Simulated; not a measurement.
Results of PBE (PAW) for CdIn2O4 (Fd-3m, No. 227, 14 atoms in the cell; start mp-19803).

Settings: plane-wave cutoff 500 eV, 8×8×8 k mesh, Fermi–Dirac smearing 0.05 eV, scalar-relativistic PAW data made under PBE.

Cell (relaxed at this level):

CdIn2O4 is modelled in the cubic space group Fd-3m, origin choice 1 (No. 227), the spinel structure, Pearson symbol cF56. Lattice parameters: a = 9.316 Å, b = 9.316 Å, c = 9.316 Å, α = 90.00°, β = 90.00°, γ = 90.00°. Cd on 8b is coordinated by 4 O at 2.227 Å (tetrahedral). In on 16c is surrounded by 6 O at 2.214 Å (octahedral). O on 32e is coordinated by 3 In at 2.214 Å and 1 Cd at 2.227 Å (tetrahedral). (Neighbours: up to the widest gap in distance over summed covalent radii, below 1.35, at either atom; cation-cation and far metal-metal contacts left out.)
(The calculation used a cell of 14 atoms; values per cell refer to that cell.)

What does this level give for the band gap?


* **band gap**: 0.92 eV (on the SCF k mesh)

Note: the relaxation could not lower the start's symmetry, so the cell can be a saddle point above a distorted one.

Spin–orbit coupling is not included.

Static lattice: no zero-point or thermal effects.

A start named mp-… is a Materials Project structure, which need not be a measured phase.
